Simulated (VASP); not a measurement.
**GaN: band gap against strain**

GaN (wurtzite, P6_3mc, 11.430 Å³/atom and stress up to 0.25 GPa in the relaxed cell, c along z) under an equal strain ε along x and y, with z held. r2SCAN in VASP (plane waves, PAW), 600 eV, 12×12×6 Γ-centred mesh, Gaussian smearing 0.05 eV; ions are relaxed, or left where forces stay under 0.02 eV/Å, within the symmetry of each cell. Gaps are the smallest on the run's k-mesh, which can miss an edge that lies off it, without spin-orbit coupling; in all rows the valence edge lies at Γ and the conduction edge at Γ.

Here s stands for strain and Eg for gap.

```
strain (%)  gap (eV)
----------  --------
0.00           2.309
0.50           2.258
1.00           2.178
1.50           2.097
3.00               ?
```

Fit Eg against s with a straight line, and predict the withheld value at s = 3.00.

Means: s 0.75000, Eg 2.2105. About the means, the sum of products is -0.17900 and the sum of squares of s is 1.2500; the slope is their ratio. Least squares gives Eg = 2.3179 - 0.14320·s. Residuals (row less fit): -0.0089, 0.0117, 0.0033, -0.0061; standard error 0.0115 (degrees of freedom: 2). Over these rows the gap moves by -14 ± 1 eV per unit strain. At the withheld row, Eg = 2.3179 - 0.14320 × 3.0 = 1.8883 eV. The calculation gives 1.856 eV, 0.0323 eV below the prediction (7.1 % of the range of Eg, the withheld row included). The row lies outside the fitted rows, so this is an extrapolation. From the scatter of the fitted rows alone, a prediction at this place has a standard error of 0.0265 eV, so the miss is 1.2 times that. That scatter is a kink, not noise: the gap falls less over the first step than over the later ones, and the strained rows, the withheld one included, lie nearly on one steeper line. This is as expected in wurtzite GaN, where a small in-plane tension lifts the crystal-field split-off band to the top of the valence band at Γ.

Rows are the converged runs of the series near zero and its far end, less any whose ions stayed unrelaxed beside relaxed ones.
